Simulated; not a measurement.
H2O on monolayer 1T SnS2, one in a 2x2 cell, energies for each (47.5 Å²). Energies are against H2O(g), without zero-point or thermal terms; each row is named by its start.

Host crystal: monolayer 1T SnS2, with a band gap (PBE, scalar-relativistic without spin-orbit coupling).

Calculation: PBE with D3(BJ) dispersion (plane waves to 420 eV, PAW).

Slab: 15 atoms; k 3x3x1, smearing 0.01 eV, dipole-corrected; 1 atoms held, the rest relaxed; each run with such symmetry as its start has; no spin, no spin-orbit, no U.

A negative adsorption energy means that the adsorbate is more stable on the surface than in its reference. Starts that drift may end in the same place. Heights count from the host atoms within 0.3 Å of the top one.

```csv
starting site,E_ads (eV),height (Å),nearest host atom (Å),bonded to,change of the vacuum step (eV),lateral drift (Å)
top S,-0.07,(withheld),(withheld),none within bonding distance,0.21,0.1
over Sn at depth 1.5 Å,-0.15,2.71,S 3.42,none within bonding distance,0.43,0.1
hollow S-S-S over S at depth 3.0 Å,-0.16,2.69,S 3.40,none within bonding distance,0.50,0.1
bridge S-S (span 3.7 Å),-0.16,2.70,S 3.41,none within bonding distance,0.33,1.0
```

What belongs in the gaps?


- top S, height (Å): 3.50
- top S, nearest host atom (Å): S 3.50
